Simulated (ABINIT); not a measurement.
ABINIT run on BAs (F-43m, 2 atoms in the cell): self-consistent single point

Method of the run: PBE, norm-conserving pseudopotentials (PseudoDojo nc-sr-05 PBE standard) (plane waves; ABINIT).

The input file:

```
# BAs, PseudoDojo nc-sr-05 PBE standard
pp_dirpath "./"
pseudos "B.upf, As.upf"
acell 6.5059939293 6.5059939293 6.5059939293
rprim
         0.0000000000    0.7071067812    0.7071067812
         0.7071067812   -0.0000000000    0.7071067812
         0.7071067812    0.7071067812   -0.0000000000
natom 2
ntypat 2
znucl 5 33
typat 1 2
xred
         0.2500000000    0.2500000000    0.2500000000
         0.0000000000    0.0000000000    0.0000000000
ecut 84 Ry
ixc 11
occopt 1
nband 11
kptopt 1
ngkpt 8 8 8
nshiftk 1
shiftk 0 0 0
nstep 60
tolvrs 1.0e-11
diemac 6
prtwf 0
prtden 0
```

Output (repeated stretches shortened):

```
 Symmetries : space group F-4 3 m (#216); Bravais cF (face-center cubic)

 -outvars: echo values of preprocessed input variables --------
            acell      6.5059939293E+00  6.5059939293E+00  6.5059939293E+00 Bohr
           diemac      6.00000000E+00
             ecut      4.20000000E+01 Hartree
              ixc          11
         kptrlatt        8    0    0      0    8    0      0    0    8
          kptrlen      5.20479514E+01
            natom           2
            nband          11
            ngfft          40      40      40
             nkpt          29
            nstep          60
             nsym          24
           ntypat           2
            rprim      0.0000000000E+00  7.0710678120E-01  7.0710678120E-01
                       7.0710678120E-01 -0.0000000000E+00  7.0710678120E-01
                       7.0710678120E-01  7.0710678120E-01 -0.0000000000E+00
          spgroup         216
           tolvrs      1.00000000E-11
            typat      1  2
             xred      2.5000000000E-01  2.5000000000E-01  2.5000000000E-01
                       0.0000000000E+00  0.0000000000E+00  0.0000000000E+00
            znucl        5.00000   33.00000

== DATASET  1 ==================================================================

 Exchange-correlation functional for the present dataset will be:
  GGA: Perdew-Burke-Ernzerhof functional - ixc=11
 Citation for XC functional:
  J.P.Perdew, K.Burke, M.Ernzerhof, PRL 77, 3865 (1996)

 Real(R)+Recip(G) space primitive vectors, cartesian coordinates (Bohr,Bohr^-1):
 R(1)=  0.0000000  4.6004324  4.6004324  G(1)= -0.1086854  0.1086854  0.1086854
 R(2)=  4.6004324  0.0000000  4.6004324  G(2)=  0.1086854 -0.1086854  0.1086854
 R(3)=  4.6004324  4.6004324  0.0000000  G(3)=  0.1086854  0.1086854 -0.1086854
 Unit cell volume ucvol=  1.9472691E+02 bohr^3
 Angles (23,13,12)=  6.00000000E+01  6.00000000E+01  6.00000000E+01 degrees

 getcut: wavevector=  0.0000  0.0000  0.0000  ngfft=  40  40  40
         ecut(hartree)=     42.000   => boxcut(ratio)=   2.10745

12 -101130 1 -1 1534                          pspcod,pspxc,lmax,lloc,mmax
     nproj     2     2     0

12 -101130 2 -1 1358                          pspcod,pspxc,lmax,lloc,mmax
     nproj     2     2     2

   5.81353055E+02                                ecore*ucvol(ha*bohr**3)

_setup2: Arith. and geom. avg. npw (full set) are    2531.209    2531.181

--- !BeginCycle
solver: {iscf: 7, nstep: 60, nline: 4, wfoptalg: 0, }
tolerances: {tolvrs: 1.00E-11, }
...

     iter   Etot(hartree)      deltaE(h)  residm     vres2
 ETOT  1  -106.94767147120    -1.069E+02 2.246E+00 5.991E+02
 ETOT  2  -108.89171146436    -1.944E+00 7.806E-02 8.908E+02
 ETOT  3  -108.99668919716    -1.050E-01 1.508E-02 8.800E+01
 ETOT  4  -109.00177094685    -5.082E-03 5.558E-03 5.318E+01
 ETOT  5  -109.00893860978    -7.168E-03 2.430E-03 2.194E-01
 ETOT  6  -109.00897376236    -3.515E-05 3.860E-03 1.753E-03
 ETOT  7  -109.00897379734    -3.498E-08 3.703E-03 1.643E-03
 ETOT  8  -109.00897403656    -2.392E-07 1.539E-03 8.168E-06
 ETOT  9  -109.00897403792    -1.361E-09 2.572E-04 2.598E-06
 ETOT 10  -109.00897403831    -3.815E-10 4.705E-04 3.042E-09
 ETOT 11  -109.00897403831    -3.993E-12 5.569E-05 1.873E-11
 ETOT 12  -109.00897403831     2.075E-12 1.352E-04 2.593E-13

 At SCF step   12       vres2   =  2.59E-13 < tolvrs=  1.00E-11 =>converged.

 Cartesian components of stress tensor (hartree/bohr^3)
  sigma(1 1)=  1.53432394E-04  sigma(3 2)=  0.00000000E+00
  sigma(2 2)=  1.53432394E-04  sigma(3 1)=  0.00000000E+00
  sigma(3 3)=  1.53432394E-04  sigma(2 1)=  0.00000000E+00

 ----iterations are completed or convergence reached----

 reduced coordinates (array xred) for    2 atoms
       0.250000000000      0.250000000000      0.250000000000
       0.000000000000      0.000000000000      0.000000000000
 cartesian forces (eV/Angstrom) at end:
    1     -0.00000000000000    -0.00000000000000    -0.00000000000000
    2     -0.00000000000000    -0.00000000000000    -0.00000000000000
 frms,max,avg= 0.0000000E+00 0.0000000E+00   0.000E+00  0.000E+00  0.000E+00 e/A
 length scales=  6.505993929300  6.505993929300  6.505993929300 bohr
              =  3.442823706610  3.442823706610  3.442823706610 angstroms
 Fermi (or HOMO) energy (hartree) =   0.21787   Average Vxc (hartree)=  -0.40140
 Eigenvalues (hartree) for nkpt=  29  k points:
 kpt#   1, nband= 11, wtk=  0.00195, kpt=  0.0000  0.0000  0.0000 (reduced coord)
  -1.09874   -1.09874   -1.09874   -1.09821   -1.09821   -0.32932    0.21787    0.21787
   0.21787    0.33623    0.33624
 prteigrs : prtvol=0 or 1, do not print more k-points.

--- !EnergyTerms
comment             : Components of total free energy in Hartree
kinetic             :  7.82124941700078E+01
hartree             :  3.11736780568761E+01
xc                  : -2.49729890282481E+01
Ewald energy        : -6.22241485501540E+01
psp_core            :  2.98547882796588E+00
local_psp           : -8.18674132442741E+01
non_local_psp       : -5.23160742704807E+01
total_energy        : -1.09008974038307E+02
total_energy_eV     : -2.96628503674115E+03
band_energy         : -1.11031842186232E+01
...

-Cartesian components of stress tensor (GPa)         [Pressure= -4.5141E+00 GPa]
- sigma(1 1)=  4.51413612E+00  sigma(3 2)=  0.00000000E+00
- sigma(2 2)=  4.51413612E+00  sigma(3 1)=  0.00000000E+00
- sigma(3 3)=  4.51413612E+00  sigma(2 1)=  0.00000000E+00

 Calculation completed.
```

The run converged in 12 iterations.

The starting cell comes from a database of computed structures (which also holds hypothetical and non-ambient phases and stackings), without a prior relaxation at this level. Its lattice was rescaled by a random factor within 2.5 % of one. With a pressure of about -5 GPa the cell is away from its equilibrium volume at this level.

Cost on one core of a shared machine: roughly 70 s.
